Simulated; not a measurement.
H2O on a flat layer of composition BP (32 atoms a cell), a constructed model, named by its composition alone, at the in-plane lattice given, one in a cell of 143 Å², energies for each. Energies are against H2O(g), without zero-point or thermal terms; each row is named by its start.

End structure of the first row:

```xyz
35
Lattice="12.8520 0.0000 0.0000 -6.4260 11.1302 0.0000 0.0000 0.0000 20.5000" Properties=species:S:1:pos:R:3 pbc="T T T"
B      0.0080     0.0022     8.0112
P      0.0078     1.8572     8.0091
B     11.2533     2.7846     8.0078
P     -1.5985     4.6395     8.0081
B      9.6473     5.5672     8.0091
P     -3.2048     7.4222     8.0099
B     -4.8108     8.3500     8.0090
P     -4.8115    10.2048     8.0112
B      3.2211     0.0019     8.0096
P      3.2206     1.8570     8.0031
B      1.6142     2.7843     7.9974
P      1.6131     4.6389     7.9811
B      0.0076     5.5671     7.9980
P      0.0075     7.4219     8.0050
B     -1.5986     8.3498     8.0103
P     -1.5986    10.2046     8.0123
B      6.4337     0.0017     8.0117
P      6.4339     1.8567     8.0089
B      4.8273     2.7834     7.9994
P      4.8278     4.6389     7.9862
B      3.2197     5.5658     7.9753
P      3.2205     7.4217     7.9941
B      1.6126     8.3497     8.0055
P      1.6140    10.2043     8.0137
B      9.6466     0.0017     8.0116
P      9.6468     1.8567     8.0112
B      8.0404     2.7844     8.0082
P      8.0406     4.6396     8.0082
B      6.4343     5.5673     7.9994
P      6.4344     7.4224     8.0030
B      4.8285     8.3499     8.0049
P      4.8275    10.2045     8.0140
O      2.8717     5.6796    11.5203
H      3.0055     5.9879    10.6076
H      3.5600     5.0070    11.6393
```

Calculation: PBE with D3(BJ) dispersion (plane waves to 420 eV, PAW).

Slab: 35 atoms; k 3x3x1, smearing 0.025 eV, dipole-corrected; all atoms relaxed; each run with such symmetry as its start has; no spin, no spin-orbit, no U.

A negative adsorption energy means that the adsorbate is more stable on the surface than in its reference. Heights count from the host atoms within 0.3 Å of the top one.

```json
[
 {"starting site": "O 2.9 Å from B", "E_ads (eV)": "-0.12", "height (Å)": "3.52", "nearest host atom (Å)": "B 3.56", "bonded to": "none within bonding distance", "change of the vacuum step (eV)": "0.33", "lateral drift (Å)": "0.4"},
 {"starting site": "O 2.9 Å from B-P-P", "E_ads (eV)": "-0.14", "height (Å)": "3.33", "nearest host atom (Å)": "P 3.73", "bonded to": "none within bonding distance", "change of the vacuum step (eV)": "0.44", "lateral drift (Å)": "0.3"}
]
```
